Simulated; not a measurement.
Starting structure for Mo on a Ag site (surface) in a 3x3 cell of the 1x1 (111) surface of fcc Ag.

```
CELL_PARAMETERS angstrom
      8.80015     0.00000     0.00000
     -4.40007     7.62115     0.00000
      0.00000     0.00000    26.50000
ATOMIC_POSITIONS crystal
  Ag 0.11111 0.22222 0.36572
  Ag 0.11111 0.55556 0.36572
  Ag 0.11111 0.88889 0.36572
  Ag 0.44444 0.22222 0.36572
  Ag 0.44444 0.55556 0.36572
  Ag 0.44444 0.88889 0.36572
  Ag 0.77778 0.22222 0.36572
  Ag 0.77778 0.55556 0.36572
  Ag 0.77778 0.88889 0.36572
  Ag 0.22222 0.11111 0.45551
  Ag 0.22222 0.44444 0.45551
  Ag 0.22222 0.77778 0.45551
  Ag 0.55556 0.11111 0.45551
  Ag 0.55556 0.44444 0.45551
  Ag 0.55556 0.77778 0.45551
  Ag 0.88889 0.11111 0.45551
  Ag 0.88889 0.44444 0.45551
  Ag 0.88889 0.77778 0.45551
  Ag 0.00000 0.00000 0.54449
  Ag 0.00000 0.33333 0.54449
  Ag 0.00000 0.66667 0.54449
  Ag 0.33333 0.00000 0.54449
  Ag 0.33333 0.33333 0.54449
  Ag 0.33333 0.66667 0.54449
  Ag 0.66667 0.00000 0.54449
  Ag 0.66667 0.33333 0.54449
  Ag 0.66667 0.66667 0.54449
  Mo 0.11111 0.22222 0.63428
  Ag 0.11111 0.55556 0.63428
  Ag 0.11111 0.88889 0.63428
  Ag 0.44444 0.22222 0.63428
  Ag 0.44444 0.55556 0.63428
  Ag 0.44444 0.88889 0.63428
  Ag 0.77778 0.22222 0.63428
  Ag 0.77778 0.55556 0.63428
  Ag 0.77778 0.88889 0.63428
```

All values below come from PBE (plane waves to 420 eV, PAW).

Model: 36-atom slab, 7.1 Å thick at the start (thin: gaps and levels are the slab's own), 4x4x1 mesh, Fermi-Dirac 0.1 eV, dipole correction, 9 atoms held, the rest relaxed; start symmetry kept, larger cells not searched; no spin, no spin-orbit, no U. Held atoms (counted from 1): 1, 2, 3, 4, 5, 6, 7, 8, 9.

Which atoms move most when this structure relaxes, how far, and what energy is gained?

the energy falls by 0.12 eV. Moves over a fifth of the largest (Å, atoms counted from 1):

```csv
atom,Δx,Δy,Δz
Mo28,0.00,0.00,-0.16
Ag29,0.02,-0.04,0.06
Ag30,-0.02,0.04,0.06
Ag31,-0.05,0.00,0.06
Ag32,-0.02,-0.04,0.06
Ag34,0.05,0.00,0.06
Ag36,0.02,0.04,0.06
Ag21,0.00,0.00,0.04
Ag22,0.00,0.00,0.04
Ag24,0.00,0.00,0.04
Ag25,0.00,0.00,0.04
Ag26,0.00,0.00,0.04
Ag27,0.00,0.00,0.04
Ag33,0.00,0.00,0.04
Ag35,0.00,0.00,0.04
```

Path of the relaxation:

```json
[
 {"step": "1", "E − E_final (eV)": "0.116", "largest force component (eV/Å)": "0.826"},
 {"step": "2", "E − E_final (eV)": "0.029", "largest force component (eV/Å)": "0.465"},
 {"step": "3", "E − E_final (eV)": "0.001", "largest force component (eV/Å)": "0.036"},
 {"step": "4", "E − E_final (eV)": "0.000", "largest force component (eV/Å)": "0.020"}
]
```
